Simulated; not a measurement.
Subject: the formation energy of AlN (wurtzite, P6₃mc) from the elements. Reaction: Al (fcc) + 1/2 N2 (gas) → AlN (wurtzite). A negative value means that the right-hand side lies lower. The value is per atom of the solid.

AlN (wurtzite, P6₃mc), 4 atoms in the cell, lattice held at the given values, k-point mesh 11×11×6 on the run's own vectors.
```yaml
crystal:
  lattice:
    - [3.12859, 0.00000, 0.00000]
    - [-1.56429, 2.70944, 0.00000]
    - [0.00000, 0.00000, 5.01696]
  atoms:
    - { symbol: Al, position: [0.66667, 0.33333, 0.49929] }
    - { symbol: Al, position: [0.33333, 0.66667, 0.99929] }
    - { symbol: N, position: [0.66667, 0.33333, 0.88071] }
    - { symbol: N, position: [0.33333, 0.66667, 0.38071] }
```

Al (fcc, Fm-3m), 1 atom in the cell, k-point mesh 26×26×26 on the run's own vectors. Conventional cell: a = 4.0416 Å, b = 4.0416 Å, c = 4.0416 Å, α = 90.00°, β = 90.00°, γ = 90.00°.

An isolated N2 molecule (singlet) in a box of 11 × 11 × 13 Å.

Plane-wave PAW calculations with the program, its default PAW set, cutoff 420 eV, 500 eV for r2SCAN. The structures are at rest with PBE, within the held lattices; other levels are single points on them. HSE06 runs on coarser k-point meshes, mended by the PBE difference between the two meshes. Some cells are metallic or hold partly filled levels, where a hybrid on a coarse mesh is less sure. Neutral cells; Fermi-Dirac smearing of at most 0.10 eV in the solids, energies taken to zero width. The lattices are those relaxed with PBE or held as stated, so at other levels the solids can be strained, which adds to the spread. A dispersion term (D3(BJ), or D4 for r2SCAN) was computed beside these levels and is taken off wherever the name lacks it. No zero-point or thermal terms.

### Question
Predict the value from r2SCAN.

### Answer
-1.63 eV/atom, for Al (fcc) + 1/2 N2 (gas) → AlN (wurtzite).

### Question
How does the value move with the functional?

### Answer
| Functional | value (eV/atom) | less r2SCAN |
|---|---|---|
| HSE06 | -1.51 | 0.12 |

The levels span 0.12 eV/atom, from r2SCAN (-1.63) to HSE06 (-1.51).
